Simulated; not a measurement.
Take Sr in the fcc (Cu type) structure (space group Fm-3m, No. 225; a = 6.1002 Å) as the base.

The other end (x = 1) is Mg in the fcc (Cu type) structure (space group Fm-3m, No. 225; a model cell, its experimental status unchecked): 22.77 Å³/atom, gap zero; this end may not be an ambient phase.

All numbers come from plane-wave PAW DFT at the r2SCAN level (unnamed code 500 eV), no spin-orbit coupling, earlier PAW set.

For the base:

| Quantity | Value |
|---|---|
| Volume per atom | 56.75 Å³ |

Modification: a fraction x = 0.5 of the Sr sites is given to Mg, ordered in a cell of 2 atoms (starting symmetry R-3m) and fully relaxed.

Tabulated Pauling electronegativity and covalent radius: Sr 0.95, 1.95 Å; Mg 1.31, 1.41 Å.

Starting cell:

```
CELL_PARAMETERS angstrom
     -2.70894     2.70894     0.00000
     -2.70894     0.00000    -2.70894
     -5.41788    -2.70894     2.70894
ATOMIC_POSITIONS crystal
  Sr 0.00000 0.00000 0.00000
  Mg 0.50000 0.50000 0.50000
```

Question: Estimate the effect on the volume per atom.

Answer: The volume per atom drops by 16.61 Å³ (56.75 Å³ → 40.14 Å³).

These are small ordered cells, not random alloys; other orderings at the same x differ. Whether these cells are dynamically stable was not tested. This is not the structure that Mg has at room temperature and ambient pressure.
